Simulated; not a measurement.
For CoGe (C2/m, No. 12; start mp-21237), PBEsol (plane waves, PAW) gives:

```
Item                            Value
---------------------  --------------
volume per atom         12.82 Å³/atom
enthalpy of formation  -0.292 eV/atom
```

Problem. What does PBE-D3(BJ) (PAW) give for the same quantities?

Solution. 
- equilibrium volume per atom: 12.93 Å³/atom (increases by 0.9 %)
- formation enthalpy: -0.272 eV/atom (moves by +0.020 eV/atom)

Changes are worked out from the printed values.

Unless a cell is named, each level is at its own relaxed cell (PBEsol 12.82, PBE-D3(BJ) 12.93 Å³/atom).

The crystal itself was run without spin with PBEsol, PBE-D3(BJ).

Caveats: the relaxation could not lower the start's symmetry, so the cell can be a saddle point above a distorted one (PBEsol, PBE-D3(BJ)). The program's density-functional and Hartree–Fock values are scalar-relativistic unless marked +SOC, with PAW data made under PBE.

A start named mp-… is a Materials Project structure, which can be a computed phase never made.
